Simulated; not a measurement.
# (GaAs)n/(CdS)m (11-20) superlattices, wurtzite type

Atoms and period relaxed at a fixed in-plane lattice; gaps on the mesh and listed points. Materials are held in the type named, stable or not.

Computed with PBE (plane waves to 420 eV, PAW). Spin–orbit coupling is left out; PBE gaps are too small against experiment.

```tsv
n/m	in-plane lattice	period (Å)	PBE gap (eV)
(1) 7/7	CdS	28.64	0.16
(2) 1/7	GaAs	17.16	0.89
(3) 2/2	GaAs	8.33	0.62
(4) 5/1	GaAs	12.27	0.23
(5) 7/7	GaAs	29.31	0.20
(6) 9/1	GaAs	20.36	0.19
```
